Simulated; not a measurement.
**Defect calculation: Zr on the Al site + N vacancy (Zr_Al+V_N) in wurtzite AlN**

Level of theory: PBE, PAW (plane waves to 420 eV). Cell: 96 sites, 3×2×2 repeats of a cell of 8 atoms; final energies on a 2×2×2 shifted mesh. Sites at the start: the Al site; N 1.91 Å away, along c. Finite-size correction: monopole term and site-potential alignment. Dielectric constants: PBE linear response of the host. Host gap at this level: 4.03 eV. A cell of this size leaves errors of a few tenths of an eV. PBE underestimates the host's gap, which shifts levels and can delocalise carriers. Spin–orbit coupling is left out. Each state is the lowest found from its start.

Formation energies E_f are given with the Fermi level at the valence-band maximum. Chemical conditions: Al-rich (Δμ(Al) = 0.00 eV, Δμ(N) = -2.74 eV, Δμ(Zr) = -1.95 eV, bounded by ZrAl3 (I4/mmm); only phases computed here count, gases as isolated molecules at 0 K); N-rich (Δμ(Al) = -2.74 eV, Δμ(N) = 0.00 eV, Δμ(Zr) = -3.46 eV, bounded by rock-salt ZrN; only phases computed here count, gases as isolated molecules at 0 K). Reference phases: Al: fcc Al, N: N2 molecule in a box, Zr: hcp Zr.

The name describes the start; the neighbours show where the atoms ended.

Charges with a result: +2, +1, 0, −1. Others weren't obtained, and one of them could lie lower, also by skipping a charge.

```tsv
charge	moment (μB)	largest move off a lattice site (Å)	neighbours of the last Zr atom of the defect at the end (Å)	image correction with alignment (eV)	E_f, Al-rich (eV)	E_f, N-rich (eV)	above the lowest spin state (eV)
+2	not spin-polarised	0.13	N 2.02, N 2.02, N 2.02	1.15	1.15	2.67	0.00
+1	1.0	0.13	N 2.04, N 2.07, N 2.08	0.36	3.01	4.53	0.00
0	2.0	0.20	N 2.11, N 2.11, N 2.12, Al 2.91, Al 2.91, Al 2.92	0.00	5.37	6.89	0.00
0	not spin-polarised	0.17	N 2.06, N 2.11, N 2.13, Al 2.92, Al 2.93, Al 2.94	0.00	5.69	7.21	0.32
−1	1.0	0.22	N 2.12, N 2.15, N 2.16, Al 2.82, Al 2.84, Al 2.84	0.06	8.74	10.26	0.00
```

Transition levels above the valence-band maximum: ε(+2/+1) = 1.86 eV; ε(+1/0) = 2.36 eV; ε(0/−1) = 3.37 eV. On the lower envelope of the bound states, inside the gap: (+2/+1) at 1.86 eV; (+1/0) at 2.36 eV; (0/−1) at 3.37 eV.

Flagged in the runs: a host whose relaxation on this sampling wasn't shown to rest, a strain field that reaches the edge of the cell.

All states together cost around 100 core-minutes (rough).
